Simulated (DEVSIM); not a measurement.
Device: TiN/Ta2O5/p-InP capacitor, at 300 K.

```tsv
layer (left to right)	material	thickness (nm)	Na (cm⁻³)
1	Ta2O5	15.0	-
2	InP	1300	2.3e17
```

Metal gate on the left, work function 4.7 eV. Fixed charge at the semiconductor interface 1.7e10 cm⁻² (in units of +e); no interface traps.

The device is made up for the run: typed textbook-type constants, with dimensions and the other settings drawn at random. Values at 300 K.

```tsv
parameter	Ta2O5	InP
gap (eV)	4.4	1.344
affinity (eV)	3.3	4.38
permittivity	24	12.5
Nc (cm⁻³)	-	5.7e17
Nv (cm⁻³)	-	1.1e19
```

Model (solved in DEVSIM): 1D Poisson equation in equilibrium, Boltzmann statistics, complete ionisation; no quantum confinement or tunnelling. Metal contacts follow the ideal Schottky-Mott rule: no Fermi-level pinning, no interface dipoles.

The interface trap density was swept, all else fixed.

| interface trap density (cm^-2 eV^-1) | flat-band voltage (V) | minimum of the low-frequency capacitance (μF/cm²) |
|---|---|---|
| 0 | -0.93 | 0.127 |
| 1e10 | -0.93 | 0.128 |
| 1e11 | -0.93 | 0.140 |
| 3e11 | -0.95 | 0.165 |
| 1e12 | -0.99 | 0.248 |
| 2e12 | -1.06 | 0.347 |

From the first row to the last the flat-band voltage goes from -0.93 to -1.06. From the first row to the last the minimum of the low-frequency capacitance goes from 0.127 to 0.347.
